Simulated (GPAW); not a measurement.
**σyy against uniaxial strain in fcc Pd (space group 225): C12 (GPAW, PBE)**

```
CELL_PARAMETERS angstrom
      0.00000     1.97127     1.97127
      1.94170     0.00000     1.97127
      1.94170     1.97127     0.00000
ATOMIC_POSITIONS crystal
  Pd 0.00000 0.00000 0.00000
```

Level of theory: PBE, GPAW PAW datasets PBE (gpaw-data 1.0.1) (plane waves; GPAW). Settings: mode = pw; ecut = 585 eV; xc = PBE; kpts = 38 38 38; mesh shift (steps) = 0 0 0; occupations.name = fermi-dirac; occupations.width = 0.05 eV; nbands = -9; convergence.density = 1e-06 e/electron; convergence.energy = 1e-06 eV/electron; symmetry.symmorphic = false; symmetry.tolerance = 0.0005; maxiter = 150. The cell above is the first row's. The rows stretch one cube axis (x) by the strain ε and hold the other two. Stress is positive in tension. In all rows the k mesh is held.

```
ε (%)  σyy (GPa)
-----  ---------
-1.5           ?
-1.0       -1.60
-0.5       -0.80
0.0        -0.02
0.5         0.73
1.0         1.45
1.5         2.14
2.0         2.80
```

The 7 complete rows are fitted with a parabola, σyy against ε. Least squares gives σyy = -0.019 + 1.5255·ε - 0.0576·ε². Residuals (row less fit): 0.002, -0.004, -0.001, 0.001, 0.001, 0.000, -0.002; standard error 0.002 (degrees of freedom: 4). The slope at ε = 0, 1.5255 GPa per cent, gives C12 ≈ 100 × 1.5255 = 153 GPa, for the static lattice.

Task: Estimate the missing σyy (ε = -1.5); what did the run itself give?

Result: σyy = -0.019 + 1.5255 × (-1.5) - 0.0576 × (-1.5)² = -2.437 GPa. The calculation gives -2.45 GPa, 0.013 GPa below the prediction (0.2 % of the range of σyy in the table). The row lies outside the fitted rows, so this is an extrapolation.

Carrying the step between the two nearest rows on in a straight line would have given -2.40, off by 0.05; series whose last step already gives the withheld value aren't shown. The reference cell has the volume at which an earlier scan in this program and functional put its minimum by a fit. The unstrained cell stands at a pressure of 0.02 GPa, and the constants belong to that pressure. Spin polarisation is off. Without a gap such slopes are sensitive to mesh and smearing. Cutoffs and mesh are single choices, not tested for convergence of this quantity. Series with a scatter that would blur these digits, or in which a gap closes, are not shown. Strain series were run only where this level's volume lies within 10 % of a first guess from the measured size.
